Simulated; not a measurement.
Base system: MoS$_{2}$ in the 3R-MoS2 type structure (space group R3m, No. 160; layered, stacked along the Cartesian z axis).

```
CELL_PARAMETERS angstrom
      1.55780     0.89940     5.78545
     -1.55780     0.89940     5.78545
      0.00000    -1.79879     5.78545
ATOMIC_POSITIONS crystal
  Mo 0.00004 0.00004 0.00004
  S  0.75647 0.75647 0.75647
  S  0.57679 0.57679 0.57679
```

Cartesian axes are those of the cell as printed.

Computed with PBEsol-D3(BJ) (PAW, spin-orbit coupling left out).

Before the change:

The smallest direct gap comes out as 1.87 eV. The band gap comes out as 0.50 eV.

Now apply this change: the cell is compressed by 0.23 % along z with no lateral relaxation; the atoms relax in the strained cell.

What happens to the stress, smallest direct gap, band gap and energy relative to the base?

The stress (xx, yy, zz, yz, xz, xy; compression positive) amounts to (0.06, 0.06, 0.20, 0.00, 0.00, 0.00) GPa; the smallest direct gap stays 1.87 eV; the band gap decreases by 0.01 eV, from 0.50 eV to 0.49 eV; the energy hardly moves.

Stability against distortions was not tested.
